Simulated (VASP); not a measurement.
# ZnSe: band gap against strain

ZnSe (zinc blende, F-43m, 23.569 Å³/atom at rest, cube axes along x, y and z) under an equal strain ε along x and y, with z held. PBE in VASP (plane waves, PAW), 480 eV, 10×10×10 Γ-centred mesh, Gaussian smearing 0.05 eV; ions are relaxed within the symmetry of each cell. Gaps are the smallest on the run's k-mesh, which can miss an edge that lies off it, without spin-orbit coupling; in all rows the valence edge lies at Γ and the conduction edge at Γ.

Here s stands for strain and Eg for gap.

```csv
strain (%),gap (eV)
-3.00,?
-1.50,1.251
-1.00,1.218
-0.50,1.184
0.00,1.151
```

Fit Eg of the 4 rows that show it with a straight line. Means: s -0.75000, Eg 1.2010. About the means, the sum of products is -0.083500 and the sum of squares of s is 1.2500; the slope is their ratio. Least squares gives Eg = 1.1509 - 0.06680·s. Residuals (row less fit): -0.0001, 0.0003, -0.0003, 0.0001; standard error 0.0003 (degrees of freedom: 2). Over these rows the gap moves by -6.7 ± 0.03 eV per unit strain.

What does the fit predict for Eg at s = -3.00, and how far is the calculated value from it?

Eg = 1.1509 - 0.06680 × (-3.0) = 1.3513 eV. The calculation gives 1.352 eV, 0.0007 eV above the prediction (0.3 % of the range of Eg in the table). The row lies outside the fitted rows, so this is an extrapolation. The fitted rows scatter only by rounding.

Spin-orbit coupling is left out, which can shift this property for ZnSe. Rows are the converged runs of the series near zero and its far end; series whose fitted rows scatter by over a few per cent of the range, as at a crossing or softening among them, aren't shown in this form. Most that stay on the fit to the last digits aren't either.
